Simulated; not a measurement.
**By hand: formation energy of H5C7 (P2₁/c) from the elements**

This concerns the formation energy of H5C7 (P2₁/c) from the elements. Reaction: 7 C (graphite) + 5/2 H2 (gas) → H5C7 (P2₁/c). Negative: the products are lower in energy. The value is per atom of the solid.

H5C7 (P2₁/c) is crystalline anthracene, C14H10, written by its reduced formula: two molecules, 48 atoms in the cell. Conventional cell: a = 9.2900 Å, b = 5.9422 Å, c = 8.3979 Å, α = γ = 90.00°, β = 102.57°.

Setting: static, neutral cells (PAW) whose structures rest at the PBE+D3(BJ) level. The program runs with its default PAW set. Other levels take these structures. The lattices are those relaxed with PBE+D3(BJ), so at other levels the solids can be strained, which adds to the spread. Larger cells are relaxed from a start prepared with the learned potential CHGNet, on a coarser mesh till forces fall under 0.03 eV/Å, which some starts already meet.

Total energies of the cells in eV, at zero smearing width. They compare only within one column; the weights balance every element.

| cell | atoms | weight | r2SCAN+D4 | RPBE |
|---|---|---|---|---|
| H5C7 (P2₁/c) | 48 | +1 | -7367.20016 | -7382.92837 |
| C (graphite) | 4 | −7 | -1006.96431 | -1008.87576 |
| H2 (gas) | 2 | −10 | -31.89039 | -32.07149 |

r2SCAN+D4: (-7367.20016) − 7 × (-1006.96431) − 10 × (-31.89039) = 0.454 eV; dividing by 48 atoms gives 0.01 eV/atom.

RPBE: (-7382.92837) − 7 × (-1008.87576) − 10 × (-32.07149) = -0.083 eV; dividing by 48 atoms gives 0.00 eV/atom.

What follows from the r2SCAN+D4 value: A formula unit of H5C7, half an anthracene molecule, has 12 atoms, so it forms with 0.0095 × 12 = 0.114 eV, or 11.0 kJ/mol at 96.485 kJ/mol per eV.
